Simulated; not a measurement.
## Metal contacts to PtS2

Weakly bound contacts alone; barriers by a rigid shift of the isolated sheet's PBE edges with the potential inside it.

Methods: PBE+D3(BJ) (plane waves to 420 eV, PAW); PBE (plane waves to 420 eV, PAW); r2SCAN (plane waves to 500 eV, PAW). Geometries and values that name no level are of the first. No spin–orbit coupling; with elements this heavy it can move edges by tenths of an eV. A dipole correction is on.

```json
[
 {"metal": "(1) Pb-slab", "registry": "antiparallel, no shift, started at 2.9 Å", "strain of the metal against its free thin slab (%)": "+2.0", "spacing (Å)": "2.90", "binding (meV/Å²)": "-35", "metal work function (eV)": "3.82", "electron barrier (eV)": "0.34", "hole barrier (eV)": "1.51"},
 {"metal": "(2) Pb-slab", "registry": "parallel, no shift, started at 2.9 Å", "strain of the metal against its free thin slab (%)": "+2.0", "spacing (Å)": "2.85", "binding (meV/Å²)": "-37", "metal work function (eV)": "3.82", "electron barrier (eV)": "0.40", "hole barrier (eV)": "1.45"},
 {"metal": "(3) Pb-slab", "registry": "parallel, shifted by (1/3,2/3), started at 2.9 Å", "strain of the metal against its free thin slab (%)": "+2.0", "spacing (Å)": "3.10", "binding (meV/Å²)": "-35", "metal work function (eV)": "3.80", "electron barrier (eV)": "___", "hole barrier (eV)": "___"},
 {"metal": "(4) Pb-slab", "registry": "parallel, shifted by (2/3,1/3), started at 2.9 Å", "strain of the metal against its free thin slab (%)": "+2.0", "spacing (Å)": "2.75", "binding (meV/Å²)": "-39", "metal work function (eV)": "3.81", "electron barrier (eV)": "0.43", "hole barrier (eV)": "1.43"}
]
```

Q: Some entries are withheld; supply them.

A: 
- (3) Pb-slab, electron barrier (eV): 0.23
- (3) Pb-slab, hole barrier (eV): 1.63
